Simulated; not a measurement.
Consider the formation energy of the neutral C_i in SiC (4H, P6₃mc), here as a split interstitial: two C atoms share one C site, with their bond in the basal plane. Reaction: C (graphite) + 64 SiC (4H) → cell A.

Cell A: a supercell of 128 sites of SiC (4H, P6₃mc) with C off the lattice sites (1 C at 1.34 Å and 1 Si at 1.76 Å); spin state with PBE: run without spin, k-point mesh 2×2×2.
```yaml
crystal:
  lattice:
    - [12.28904, 0.00000, 0.00000]
    - [-6.14452, 10.64262, 0.00000]
    - [0.00000, 0.00000, 10.05768]
  atoms:
    - { symbol: Si, position: [0.16632, 0.08270, 0.93762] }
    - { symbol: Si, position: [0.07986, 0.16334, 0.43710] }
    - { symbol: Si, position: [0.99995, 0.99986, 0.68784] }
    - { symbol: Si, position: [0.99940, 0.99931, 0.18757] }
    - { symbol: C, position: [0.16661, 0.08317, 0.75000] }
    - { symbol: C, position: [0.08237, 0.16585, 0.24914] }
    - { symbol: C, position: [0.00019, 0.00001, 0.50066] }
    - { symbol: C, position: [0.99987, 0.99984, 0.00035] }
    - { symbol: Si, position: [0.16626, 0.33309, 0.93737] }
    - { symbol: Si, position: [0.07731, 0.41612, 0.43735] }
    - { symbol: Si, position: [0.99953, 0.24976, 0.68716] }
    - { symbol: Si, position: [0.99939, 0.24955, 0.18721] }
    - { symbol: C, position: [0.16633, 0.33323, 0.74940] }
    - { symbol: C, position: [0.08213, 0.41604, 0.24924] }
    - { symbol: C, position: [0.99889, 0.24934, 0.49961] }
    - { symbol: C, position: [0.99982, 0.24981, 0.99990] }
    - { symbol: Si, position: [0.16660, 0.58379, 0.93808] }
    - { symbol: Si, position: [0.08349, 0.66697, 0.43834] }
    - { symbol: Si, position: [0.00022, 0.50044, 0.68811] }
    - { symbol: Si, position: [0.00001, 0.50003, 0.18709] }
    - { symbol: C, position: [0.16656, 0.58411, 0.75087] }
    - { symbol: C, position: [0.08316, 0.66633, 0.25019] }
    - { symbol: C, position: [0.00041, 0.50083, 0.50120] }
    - { symbol: C, position: [0.99998, 0.49996, 0.00015] }
    - { symbol: Si, position: [0.16658, 0.83317, 0.93821] }
    - { symbol: Si, position: [0.08333, 0.91675, 0.43824] }
    - { symbol: Si, position: [0.00033, 0.75044, 0.68782] }
    - { symbol: Si, position: [0.99978, 0.74976, 0.18887] }
    - { symbol: C, position: [0.16680, 0.83360, 0.75018] }
    - { symbol: C, position: [0.08317, 0.91658, 0.25009] }
    - { symbol: C, position: [0.00017, 0.75046, 0.50056] }
    - { symbol: C, position: [0.00000, 0.74999, 0.00137] }
    - { symbol: Si, position: [0.41637, 0.08270, 0.93762] }
    - { symbol: Si, position: [0.33324, 0.16648, 0.43663] }
    - { symbol: Si, position: [0.25000, 0.00000, 0.68769] }
    - { symbol: Si, position: [0.24967, 0.99935, 0.18805] }
    - { symbol: C, position: [0.41657, 0.08317, 0.75000] }
    - { symbol: C, position: [0.33322, 0.16645, 0.24908] }
    - { symbol: C, position: [0.25018, 0.00037, 0.50031] }
    - { symbol: C, position: [0.24992, 0.99983, 0.00067] }
    - { symbol: Si, position: [0.41639, 0.33279, 0.93779] }
    - { symbol: Si, position: [0.30394, 0.40523, 0.43685] }
    - { symbol: Si, position: [0.24838, 0.24908, 0.68710] }
    - { symbol: Si, position: [0.24880, 0.24850, 0.18715] }
    - { symbol: C, position: [0.41614, 0.33229, 0.74715] }
    - { symbol: C, position: [0.33012, 0.41467, 0.25091] }
    - { symbol: C, position: [0.24475, 0.24436, 0.50022] }
    - { symbol: C, position: [0.24978, 0.24972, 0.99963] }
    - { symbol: Si, position: [0.41652, 0.58340, 0.93886] }
    - { symbol: Si, position: [0.33410, 0.66636, 0.43903] }
    - { symbol: Si, position: [0.24741, 0.49959, 0.68713] }
    - { symbol: Si, position: [0.24902, 0.50010, 0.18782] }
    - { symbol: C, position: [0.41626, 0.58427, 0.74840] }
    - { symbol: C, position: [0.33332, 0.66612, 0.25052] }
    - { symbol: C, position: [0.23682, 0.49954, 0.50131] }
    - { symbol: C, position: [0.24967, 0.49981, 0.00017] }
    - { symbol: Si, position: [0.41641, 0.83318, 0.93817] }
    - { symbol: Si, position: [0.33342, 0.91675, 0.43824] }
    - { symbol: Si, position: [0.25011, 0.75044, 0.68782] }
    - { symbol: Si, position: [0.24998, 0.74976, 0.18887] }
    - { symbol: C, position: [0.41637, 0.83358, 0.75068] }
    - { symbol: C, position: [0.33341, 0.91658, 0.25009] }
    - { symbol: C, position: [0.25030, 0.75046, 0.50056] }
    - { symbol: C, position: [0.24999, 0.74999, 0.00137] }
    - { symbol: Si, position: [0.66658, 0.08310, 0.93745] }
    - { symbol: Si, position: [0.58348, 0.16334, 0.43710] }
    - { symbol: Si, position: [0.49992, 0.99986, 0.68784] }
    - { symbol: Si, position: [0.49991, 0.99931, 0.18757] }
    - { symbol: C, position: [0.66668, 0.08340, 0.74956] }
    - { symbol: C, position: [0.58347, 0.16585, 0.24914] }
    - { symbol: C, position: [0.49982, 0.00001, 0.50066] }
    - { symbol: C, position: [0.49997, 0.99984, 0.00035] }
    - { symbol: Si, position: [0.66683, 0.33309, 0.93737] }
    - { symbol: Si, position: [0.60129, 0.40523, 0.43685] }
    - { symbol: Si, position: [0.50070, 0.24908, 0.68710] }
    - { symbol: Si, position: [0.49971, 0.24850, 0.18715] }
    - { symbol: C, position: [0.66690, 0.33323, 0.74940] }
    - { symbol: C, position: [0.58455, 0.41467, 0.25091] }
    - { symbol: C, position: [0.49960, 0.24436, 0.50022] }
    - { symbol: C, position: [0.49994, 0.24972, 0.99963] }
    - { symbol: Si, position: [0.66689, 0.58340, 0.93886] }
    - { symbol: Si, position: [0.58651, 0.67302, 0.43783] }
    - { symbol: Si, position: [0.49950, 0.49900, 0.69521] }
    - { symbol: Si, position: [0.49947, 0.49894, 0.19288] }
    - { symbol: C, position: [0.66801, 0.58427, 0.74840] }
    - { symbol: C, position: [0.58327, 0.66653, 0.25083] }
    - { symbol: C, position: [0.49959, 0.49919, 0.00227] }
    - { symbol: Si, position: [0.66672, 0.83344, 0.93803] }
    - { symbol: Si, position: [0.58430, 0.91949, 0.43831] }
    - { symbol: Si, position: [0.50119, 0.75279, 0.68696] }
    - { symbol: Si, position: [0.49987, 0.74974, 0.18883] }
    - { symbol: C, position: [0.66699, 0.83398, 0.75055] }
    - { symbol: C, position: [0.58345, 0.91676, 0.24989] }
    - { symbol: C, position: [0.50248, 0.75715, 0.50159] }
    - { symbol: C, position: [0.49999, 0.74992, 0.00080] }
    - { symbol: Si, position: [0.91652, 0.08310, 0.93745] }
    - { symbol: Si, position: [0.83296, 0.16592, 0.43725] }
    - { symbol: Si, position: [0.75008, 0.00017, 0.68743] }
    - { symbol: Si, position: [0.74984, 0.99969, 0.18770] }
    - { symbol: C, position: [0.91672, 0.08340, 0.74956] }
    - { symbol: C, position: [0.83312, 0.16624, 0.24929] }
    - { symbol: C, position: [0.75063, 0.00126, 0.50022] }
    - { symbol: C, position: [0.74999, 0.99999, 0.00035] }
    - { symbol: Si, position: [0.91666, 0.33333, 0.93734] }
    - { symbol: Si, position: [0.83881, 0.41612, 0.43735] }
    - { symbol: Si, position: [0.75023, 0.24976, 0.68716] }
    - { symbol: Si, position: [0.75016, 0.24955, 0.18721] }
    - { symbol: C, position: [0.91675, 0.33350, 0.74940] }
    - { symbol: C, position: [0.83391, 0.41604, 0.24924] }
    - { symbol: C, position: [0.75044, 0.24934, 0.49961] }
    - { symbol: C, position: [0.74999, 0.24981, 0.99990] }
    - { symbol: Si, position: [0.91720, 0.58379, 0.93808] }
    - { symbol: Si, position: [0.83226, 0.66636, 0.43903] }
    - { symbol: Si, position: [0.75217, 0.49959, 0.68713] }
    - { symbol: Si, position: [0.75108, 0.50010, 0.18782] }
    - { symbol: C, position: [0.91755, 0.58411, 0.75087] }
    - { symbol: C, position: [0.83280, 0.66612, 0.25052] }
    - { symbol: C, position: [0.76271, 0.49954, 0.50131] }
    - { symbol: C, position: [0.75014, 0.49981, 0.00017] }
    - { symbol: Si, position: [0.91677, 0.83318, 0.93817] }
    - { symbol: Si, position: [0.83519, 0.91949, 0.43831] }
    - { symbol: Si, position: [0.75160, 0.75279, 0.68696] }
    - { symbol: Si, position: [0.74987, 0.74974, 0.18883] }
    - { symbol: C, position: [0.91721, 0.83358, 0.75068] }
    - { symbol: C, position: [0.83331, 0.91676, 0.24989] }
    - { symbol: C, position: [0.75467, 0.75715, 0.50159] }
    - { symbol: C, position: [0.74993, 0.74992, 0.00080] }
    - { symbol: C, position: [0.56225, 0.51571, 0.49661] }
    - { symbol: C, position: [0.45346, 0.51571, 0.49661] }
```

Reference: C (graphite, P6₃/mmc), 4 atoms in the cell, k-point mesh 18×18×6 on the run's own vectors. Conventional cell: a = b = 2.4650 Å, c = 6.7419 Å, α = β = 90.00°, γ = 120.00°.

Reference: SiC (4H, P6₃mc), 128 atoms in the cell, the relaxed perfect crystal repeated, atoms not moved again, k-point mesh 2×2×2 on the run's own vectors.

Computed with an electronic-structure code (plane waves, PAW), the program's default PAW set, cutoff 420 eV, 500 eV for r2SCAN. The structures are at rest with PBE+D3(BJ), within the held lattices; other levels are single points on them. HSE06 runs on coarser k-point meshes, mended by the PBE difference between the two meshes. Some cells are metallic or hold partly filled levels, where a hybrid on a coarse mesh is less sure. Neutral cells; Fermi-Dirac smearing of at most 0.05 eV in the solids, energies taken to zero width. The lattices are those relaxed with PBE+D3(BJ), so at other levels the solids can be strained, which adds to the spread. Larger cells are relaxed from a start prepared with the learned potential CHGNet till forces fall under 0.03 eV/Å, which some starts already meet. A dispersion term (D3(BJ), or D4 for r2SCAN) was computed beside these levels and is taken off wherever the name lacks it. The PAW files were made for PBE and serve at the other functionals too. Space groups of crystals are read within 0.01 Å. Nuclei at rest; no vibrational terms. No structure search was made; lower ones may exist. No correction for cell size. Mesh and cell size may move defect energies by 0.1 eV or more. The value holds for the reservoirs listed; other chemical potentials shift it. Cell A has symmetry Cm within 0.02 Å and got no random move, so less symmetric positions, which may lie lower, weren't tried. It was run without spin, and a spin-polarised state may lie lower too.

Question: Estimate the value that PBE returns for this input.

Answer: 7.45 eV, for C (graphite) + 64 SiC (4H) → cell A.

Question: How does the value move with the functional?

Answer: 
```json
[
 {"Functional": "PBE+D3(BJ)", "value (eV)": "7.25", "less PBE": "-0.20"},
 {"Functional": "r2SCAN", "value (eV)": "7.67", "less PBE": "0.22"},
 {"Functional": "HSE06", "value (eV)": "7.69", "less PBE": "0.24"}
]
```

The levels shown span 0.44 eV, from PBE+D3(BJ) (7.25) to HSE06 (7.69).

The program is a first-principles code.
